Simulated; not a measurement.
**AgI, pressure series**

The parent structure is AgI in the rock salt structure (space group Fm-3m, No. 225; a = 6.1581 Å; a model cell, its experimental status unchecked).

Cell and atoms are relaxed at each pressure.

Levels (PAW): PBE (420 eV, without spin-orbit coupling); PBEsol (420 eV, no spin-orbit coupling).

The base cell above is that of PBE; each level relaxes its own structures.

```tsv
case	band gap, PBE	band gap, PBEsol
pressure −2 GPa	0.90 eV	0.52 eV
pressure −1 GPa	0.80 eV	0.45 eV
pressure 0.9 GPa	0.66 eV	0.33 eV
pressure 2.1 GPa	0.58 eV	0.26 eV
pressure 4.5 GPa	0.45 eV	0.15 eV
pressure 9 GPa	0.25 eV	zero
pressure 15 GPa	zero	zero
pressure 22.5 GPa	zero	zero
pressure 30 GPa	zero	zero
```

The two levels differ by at most about 0.38 eV. Near ties aside, they put the cases in the same order.

The mesh was chosen for an insulator and is coarse for the gapless case. With I present, leaving out spin-orbit coupling can change the band edges. Load acts through the strain it causes; cell and atoms are relaxed under it. Whether these cells are dynamically stable was not tested. No other phases were tried under pressure. All final runs are without spin polarisation. Gaps under 0.05 eV, about the width of the smearing, are given as zero. This is not the structure that AgI has at room temperature and ambient pressure. A zero or small gap of AgI under pressure 2.1 GPa, AgI under pressure 4.5 GPa, AgI under pressure 9 GPa and AgI under pressure 15 GPa can be the functional's error rather than a property of the material.
